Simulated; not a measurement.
Time series of an NVE run of MoTe2 (2H layers), cell Te48Mo24, with the crystal as the starting point [in the run: it stayed crystalline; density 7.70 g/cm³; under uneven stress (diagonal components 0.8 GPa apart)]. The numbers are results of PBE + D3(BJ), large-core Te (plane waves, PAW), not measurements. Free energies are counted from the first row's. On the run's last frame a denser k-mesh moved the forces by 0.070 eV/Å rms, the static pressure by -0.26 GPa and the free energy by -13 meV/atom, which is about how far such values are converged.

```tsv
t (fs)	F − F0 (eV)	E_kin (eV)	P (GPa)	gap at the supercell's Γ (eV)
0.0	0.000	6.648	0.80	0.60
60.0	0.429	6.220	-0.33	0.63
120.0	1.286	5.364	-0.66	0.49
180.0	0.303	6.345	0.58	0.60
240.0	-0.398	7.045	0.10	0.61
300.0	1.294	5.356	-0.85	0.55
360.0	0.683	5.967	0.26	0.61
420.0	0.379	6.270	0.71	0.54
480.0	0.234	6.415	-0.92	0.58
540.0	0.028	6.619	-0.46	0.58
600.0	1.075	5.575	1.14	0.60
660.0	0.358	6.292	-0.65	0.46
720.0	1.389	5.262	-0.65	0.46
780.0	0.435	6.214	0.93	0.61
840.0	0.781	5.869	-0.14	0.51
900.0	0.897	5.753	-0.83	0.56
960.0	0.423	6.227	0.69	0.49
1020.0	1.087	5.564	0.40	0.63
1080.0	0.320	6.328	-1.23	0.56
1140.0	0.464	6.183	0.51	0.57
1200.0	0.102	6.546	0.39	0.66
1260.0	0.486	6.161	-0.98	0.45
1320.0	0.677	5.972	0.07	0.63
1380.0	-0.302	6.950	0.57	0.61
1440.0	1.454	5.196	-0.41	0.54
1500.0	0.763	5.885	-0.40	0.59
1560.0	0.027	6.621	0.69	0.74
1620.0	0.133	6.515	-0.41	0.63
1680.0	0.942	5.708	-0.67	0.47
1740.0	1.192	5.457	0.80	0.63
1800.0	-0.218	6.866	0.00	0.63
1860.0	0.472	6.177	-1.04	0.55
1920.0	0.324	6.324	0.11	0.46
1980.0	0.736	5.913	0.72	0.52
2040.0	0.667	5.982	-0.88	0.41
2100.0	0.581	6.069	-0.21	0.51
2160.0	0.622	6.027	0.90	0.55
2220.0	0.552	6.097	-0.60	0.54
2280.0	0.471	6.177	-0.74	0.56
2340.0	0.694	5.954	0.80	0.52
2400.0	0.269	6.380	-0.12	0.52
2460.0	0.458	6.191	-1.08	0.54
2520.0	-0.050	6.697	0.36	0.68
2580.0	0.516	6.130	0.44	0.59
2640.0	0.882	5.766	-0.84	0.53
2700.0	-0.577	7.224	-0.22	0.68
2760.0	0.474	6.176	0.68	0.62
2820.0	1.441	5.208	-0.37	0.52
2880.0	0.405	6.244	-0.45	0.65
2940.0	0.306	6.341	0.70	0.66
3000.0	0.238	6.411	-0.32	0.54
3060.0	1.095	5.555	-0.64	0.54
```

**Question.** Estimate the mean temperature and pressure of the run and judge its energy conservation.

**Answer.** With 3N − 3 = 213 degrees of freedom, T = 2⟨E_kin⟩/((3N − 3)k_B) = 666 ± 1 K over all steps; mean pressure -0.08 ± 0.02 GPa; F + E_kin drifts by 0.00 meV/atom per ps, negligible against the kinetic energy. The gap at the supercell's Γ point averages 0.57 eV.
